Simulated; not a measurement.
**TiAl (1 0 1) on polar orthorhombic HfO2 (1 1 0), 2 Y on Hf sites of the substrate and one O taken out at each interface (film strained to the substrate, started from cuts of the bulks and a machine-learned relaxation; slabs Hf28Y4O62 and Ti20Al20, which can lie off the formulas)**

A periodic stack without vacuum, TiAl (1 0 1) on polar orthorhombic HfO2 (1 1 0), 2 Y on Hf sites of the substrate and one O taken out at each interface (film strained to the substrate, started from cuts of the bulks and a machine-learned relaxation; slabs Hf28Y4O62 and Ti20Al20, which can lie off the formulas): substrate slab Hf28Y4O62, film Ti20Al20, surface cells [[0, 2], [-1, 0]] and [[5, 0], [0, 1]], film strained by +3.0 and +3.8 %, outermost planes O/O and AlTi/AlTi as cut, which need not be the usual terminations and can put a slab off its formula.

The start was prepared with a machine-learned potential, and the result is one local minimum, with the in-plane cell held and forces under 0.04 eV/Å; the film can end far from its bulk form.

Method: PBE (plane waves to 420 eV, PAW). Spin–orbit coupling is left out; the runs are not spin-polarised; PBE gaps are too small against experiment. Its k-point mesh 2×5×1, Fermi–Dirac width 0.05 eV.

- interface area: 74.8 Å²
- period: 25.50 Å
- heights between the nearest atoms of the two slabs at the two interfaces: 1.03 and 1.76 Å
- Hf–Ti contacts across the interfaces within 1.22 times the sum of covalent radii: 8, mean 3.53 Å
- Ti–Y contacts across the interfaces within 1.22 times the sum of covalent radii: 8, mean 3.56 Å
- Al–Y contacts across the interfaces within 1.22 times the sum of covalent radii: 6, mean 3.40 Å
- Al–Hf contacts across the interfaces within 1.22 times the sum of covalent radii: 5, mean 3.32 Å
- the shortest contacts across both interfaces are Ti–O bonds, which the metal–metal counts above leave out

```xyz
134
Lattice="14.6576 0.0017 -0.2073 0.0009 5.1001 0.1093 -0.3557 2.2415 25.5575" Properties=species:S:1:pos:R:3 pbc="T T T"
Hf    13.2692     2.0983     1.7094
Hf     5.5814     2.2300     1.8375
Hf     3.8477     4.3577     3.8917
Hf    11.1817     4.2844     3.6591
Hf     0.0570     4.5046     3.6614
Hf     7.3523     4.3536     3.8250
Y      9.1632     2.2302     1.7380
Y      2.0514     2.1731     1.8779
O      2.6895     0.9219     3.5698
O      9.8187     0.7300     3.2558
O      1.8527     3.4470     4.0685
O      9.1989     3.3328     3.9880
O     11.1547     3.1989     1.9555
O      3.8526     3.4857     2.0905
O      4.0110     1.1200     0.9911
O     13.1229     3.1725     3.4916
O      5.6724     3.1176     3.7336
O     12.7357     5.7452     3.4431
O      5.5349     5.7016     3.5803
O      0.1971     5.9400     2.1576
O      7.1570     6.1860     1.1300
O      0.1220     3.3931     1.8543
O      7.3732     3.4893     1.9895
Hf     2.1986     1.7497     5.4444
Hf     9.5634     1.6875     5.2702
Hf     7.4178     4.2463     7.5510
Hf     0.0849     4.2570     7.6050
Hf     3.6108     4.2460     7.4535
Hf    10.9689     4.2430     7.2774
Hf    13.1184     1.8094     5.1873
Hf     5.7210     1.7487     5.3371
O      6.3597     0.9775     7.1424
O     13.6476     0.9908     7.0159
O      5.4520     3.4837     8.0038
O     12.7676     3.4862     7.8743
O     14.2365     3.5884     5.5874
O      6.9370     3.5584     5.7169
O      0.3513     1.0491     4.8804
O      7.6684     1.0468     4.7627
O      1.8950     3.0058     7.1621
O      9.2712     2.9522     6.9929
O      1.7783     5.5451     7.3631
O      9.1064     5.4988     7.2244
O      3.9733     5.5978     5.8367
O     11.2536     5.5707     5.6399
O      3.9788     3.0453     5.6139
O     11.3443     3.0201     5.3974
Hf     5.7680     1.6456     9.0783
Hf    13.1218     1.6656     8.9580
Hf    11.0202     4.2056    11.0395
Hf     3.6006     4.2277    11.2037
Hf     7.1715     4.0994    11.0451
Hf    14.5266     4.1563    10.9964
Hf     1.9762     1.6715     9.0184
Hf     9.3302     1.6708     8.8021
O      9.7731     6.0459    10.7476
O      2.4835     6.0186    10.9108
O      9.0967     3.4965    11.5976
O      1.7158     3.4383    11.7179
O      3.0798     3.4806     9.3691
O     10.3912     3.4928     9.2161
O      3.9590     0.9246     8.5149
O     11.2920     0.9081     8.3917
O      5.4999     2.8687    10.7951
O     12.7568     2.9298    10.6831
O      5.3962     5.4099    11.0246
O     12.7741     5.4810    10.9010
O      7.4779     5.4545     9.4344
O      0.1619     5.4939     9.5412
O      7.6503     2.9117     9.2074
O      0.2842     2.9478     9.3353
Hf     9.3126     1.6606    12.5276
Hf     2.0558     1.7488    12.9810
Y     14.8570     4.4917    14.5445
Y      7.5283     4.4800    14.5619
Hf    10.9516     4.5213    14.5113
Hf     3.6306     4.3489    14.7176
Hf     5.5437     1.5184    12.6665
Hf    12.8868     1.5861    12.5732
O     12.8342     5.5490    14.3881
O      5.5648     5.4613    14.4664
O      4.7868     3.0967    16.1056
O      6.9713     2.9979    13.0204
O     14.0559     3.2235    12.8940
O      7.5308     5.6575    12.4508
O      0.2403     5.7884    12.6924
O      9.4090     3.2867    15.2016
O      1.9720     3.1501    14.4962
O      9.3343     5.7652    14.4494
O      2.0590     5.7050    14.8922
O     11.0136     5.5458    12.6964
O      3.6204     5.4968    12.9562
O     11.2153     2.9916    12.9599
O      4.0389     2.9753    12.9721
Ti     3.5328     3.0915    17.6451
Ti     6.2657     3.0595    17.4645
Ti     9.3667     3.0832    17.0692
Ti    12.3529     3.0878    17.4513
Ti     0.6031     3.0588    17.7467
Al     2.0965     5.5182    17.5444
Al     4.9275     5.5716    17.7994
Al     7.7475     5.6164    17.5642
Al    10.8954     5.6041    17.4424
Al    13.8223     5.5936    17.4263
Ti     3.5248     1.4094    19.9013
Ti     6.4478     1.4389    19.8239
Ti     9.3751     1.4102    19.5645
Ti    12.3315     1.3788    19.5683
Ti     0.6315     1.3660    19.8291
Al     2.0862     3.9410    19.9237
Al     4.9979     3.9223    19.9021
Al     7.9094     3.9490    19.6951
Al    10.8148     3.9477    19.6065
Al    13.7984     3.9329    19.6847
Ti     3.5688     4.8182    22.2037
Ti     6.5191     4.7895    22.1213
Ti     9.4399     4.8702    21.9260
Ti    12.3362     4.8875    21.9386
Ti     0.5880     4.8327    22.1828
Al     2.1023     2.2776    22.1980
Al     5.0509     2.2386    22.2336
Al     7.9505     2.2803    22.0086
Al    10.8812     2.2939    21.8662
Al    13.8098     2.2779    21.9113
Ti     3.6025     3.1821    24.7424
Ti     6.6507     3.1642    24.7438
Ti     9.5049     3.1876    24.0844
Ti    12.3321     3.1877    24.0659
Ti     0.5508     3.1596    24.3671
Al     2.0379     5.6811    24.4259
Al     5.1222     5.6539    24.4504
Al     8.0983     5.7099    24.2909
Al    10.9281     5.7168    24.4395
Al    13.7713     5.7019    24.3611
```
